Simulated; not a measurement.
Subject: the energy of one form of Ga over another. The value is E(A) − E(B), in meV per atom.

A: Ga (diamond, Fd-3m), 2 atoms in the cell; this is a structure built by hand that this text hasn't matched to a measured one, k-point mesh 16×16×16 on the run's own vectors.
```
CELL_PARAMETERS angstrom
      0.00000     2.94082     2.94082
      2.94082     0.00000     2.94082
      2.94082     2.94082     0.00000
ATOMIC_POSITIONS crystal
  Ga 0.75000 0.75000 0.75000
  Ga 0.50000 0.50000 0.50000
```

B: Ga (Cmce), 4 atoms in the cell, k-point mesh 16×16×14 on the run's own vectors.
```xyz
4
Lattice="2.2957 -3.8676 0.0000 2.2957 3.8676 0.0000 0.0000 0.0000 4.5770" Properties=species:S:1:pos:R:3 pbc="T T T"
Ga     2.2957     2.6590     4.1966
Ga     2.2957    -2.6590     0.3804
Ga     2.2957     1.2085     1.9081
Ga     2.2957    -1.2085     2.6689
```

Computed with an electronic-structure code (plane waves, PAW), the program's default PAW set, cutoff 420 eV. The structures are at rest with PBE. Neutral cells; Fermi-Dirac smearing of at most 0.10 eV in the solids, energies taken to zero width. A dispersion term (D3(BJ), or D4 for r2SCAN) was computed beside these levels and is taken off wherever the name lacks it. Nuclei at rest; no vibrational terms. No phonons were computed, so the higher form may be unstable once its symmetry is let go.

Question: Estimate the value that PBE returns for this input.

Answer: 281 meV/atom for A less B, so Ga (Cmce) (B) lies lower.

The program is a first-principles code.
